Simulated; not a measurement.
Starting structure for the (111)B surface of 3C silicon carbide, C-terminated, 2x2 C vacancy (bottom of the slab: 4 H on 4 bottom sites).

```xyz
35
Lattice="6.1943 0.0000 0.0000 -3.0971 5.3644 0.0000 0.0000 0.0000 26.0000" Properties=species:S:1:pos:R:3 pbc="T T T"
Si     1.5486     0.8941     9.6307
Si     4.6457     0.8941     9.6307
Si     0.0000     3.5763     9.6307
Si     3.0971     3.5763     9.6307
C      0.0000     1.7881    10.2629
C      3.0971     1.7881    10.2629
C     -1.5486     4.4703    10.2629
C      1.5486     4.4703    10.2629
Si     0.0000     1.7881    12.1595
Si     3.0971     1.7881    12.1595
Si    -1.5486     4.4703    12.1595
Si     1.5486     4.4703    12.1595
C      0.0000     0.0000    12.7917
C      3.0971     0.0000    12.7917
C     -1.5486     2.6822    12.7917
C      1.5486     2.6822    12.7917
Si     0.0000     0.0000    14.6883
Si     3.0971     0.0000    14.6883
Si    -1.5486     2.6822    14.6883
Si     1.5486     2.6822    14.6883
C      1.5486     0.8941    15.3205
C      4.6457     0.8941    15.3205
C      0.0000     3.5763    15.3205
C      3.0971     3.5763    15.3205
Si     1.5486     0.8941    17.2171
Si     4.6457     0.8941    17.2171
Si     0.0000     3.5763    17.2171
Si     3.0971     3.5763    17.2171
C      3.0971     1.7881    17.8493
C     -1.5486     4.4703    17.8493
C      1.5486     4.4703    17.8493
H      1.5486     0.8941     8.1507
H      4.6457     0.8941     8.1507
H      0.0000     3.5763     8.1507
H      3.0971     3.5763     8.1507
```

Calculation: PBE (plane waves to 420 eV, PAW).

Model: 35-atom slab, 9.7 Å thick at the start with caps and adatoms (thin: gaps and levels are the slab's own), 5x5x1 mesh, Fermi-Dirac 0.025 eV, dipole correction, 8 atoms held, the rest relaxed; held to the start's symmetry, so lower structures may exist; no spin (in PBE a spin-polarised start ends 0.11 eV a cell lower), no spin-orbit, no U. Held atoms (counted from 1): 1, 2, 3, 4, 5, 6, 7, 8.

Question: Which atoms move most when this structure relaxes, how far, and what energy is gained?

Answer: the energy falls by 0.93 eV. In PBE it lies 0.03 eV a 1x1 cell over the lowest computed structure of the same composition (2x2 C vacancy, spin-polarised start). Moves over a fifth of the largest (Å, atoms counted from 1):

```json
[
 {"atom": "Si25", "Δx": "0.22", "Δy": "-0.13", "Δz": "0.00"},
 {"atom": "Si26", "Δx": "-0.22", "Δy": "-0.13", "Δz": "0.00"},
 {"atom": "Si27", "Δx": "0.00", "Δy": "0.26", "Δz": "0.00"},
 {"atom": "C29", "Δx": "0.00", "Δy": "0.05", "Δz": "-0.08"},
 {"atom": "C30", "Δx": "-0.04", "Δy": "-0.03", "Δz": "-0.08"},
 {"atom": "C31", "Δx": "0.04", "Δy": "-0.03", "Δz": "-0.08"},
 {"atom": "C24", "Δx": "0.00", "Δy": "0.00", "Δz": "-0.05"}
]
```

Path of the relaxation:

```
step  E − E_final (eV)
----  ----------------
1                0.930
2                0.406
4                0.130
5                0.108
7                0.044
8                0.016
10               0.000
11               0.000
```
